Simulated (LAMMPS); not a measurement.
Impacts of C atoms on a fresh (001) slab of C (diamond structure) at 300 K, 0° from the normal (azimuth 0°), up to 40 at each energy; slab depth and time followed grow with the energy.

All values are model results, not measurements: classical MD, pair style tersoff/zbl, file SiC.tersoff.zbl (LAMMPS).

| energy (eV) | mean depth of stopped ions | reflected | sputter yield | vacant sites below 4 Å |
|---|---|---|---|---|
| 20 | -0.46 ± 0.10 Å | 1 of 40 | 0 atoms/ion | 0 |
| 50 | 0.3 ± 0.1 Å | 1 of 40 | 0.03 ± 0.02 atoms/ion | 0 |
| 100 | 1.4 ± 0.2 Å | 0 of 40 | 0.03 ± 0.02 atoms/ion | 0 |
| 200 | 2.1 ± 0.2 Å | 0 of 34 | 0 atoms/ion | 0.32 ± 0.08 |
| 300 | 4.0 ± 0.4 Å | 1 of 23 | 0.22 ± 0.09 atoms/ion | 0.8 ± 0.2 |
| 750 | 23 ± 3 Å | 1 of 14 | 0.14 ± 0.10 atoms/ion | 3.7 ± 0.5 |
| 1000 | 31 ± 6 Å | 0 of 8 | 0.1 ± 0.1 atoms/ion | 4.9 ± 0.7 |

Caution: no electronic stopping, which lengthens ranges.

Caution: at 1000 eV some ions came near the held bottom of the slab, so the tail of the depths is cut.

Caution: depths under zero lie above the old surface, the extra atoms can include the ion, and sites are counted after a short relaxation.

Caution: the (001) face starts bulk-cut, without dimer rows.

Uncertainties are statistical and leave out the potential's own error.
